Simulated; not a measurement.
Base system: NaF in the rock salt structure (space group Fm-3m, No. 225; a = 4.701 Å). Axes: x, y, z lie along the cube axes.

Computed with PBE (plane waves to 420 eV, PAW, spin-orbit coupling left out).

Strains are applied to the cell and any free atomic positions relax; under biaxial strain the out-of-plane vector relaxes too.

One change was made to it. Results:

The pressure (mean of the normal stresses, compression positive) goes from zero to 0.78 GPa; the band gap increases by 0.067 eV, from 6.09 eV to 6.15 eV; the valence-band top at Γ (three highest levels, from the VBM) changes from 0.00, 0.00, 0.00 eV to 0.00, 0.00, -0.06 eV.

Task: What was done to the base?
A) biaxial strain −1.25 %, plane normal [111], relaxed out of plane
B) biaxial strain −2.08 %, plane normal [111], relaxed out of plane
C) biaxial strain +0.83 %, plane normal [111], relaxed out of plane

Result: A, biaxial strain −1.25 %, plane normal [111], relaxed out of plane. For comparison, the band gap in the other runs: biaxial strain −2.08 %, plane normal [111], relaxed out of plane gives 6.20 eV; biaxial strain +0.83 %, plane normal [111], relaxed out of plane gives 6.01 eV.

Whether these cells are dynamically stable was not tested.

The program is a quantum-chemistry and plane-wave code.
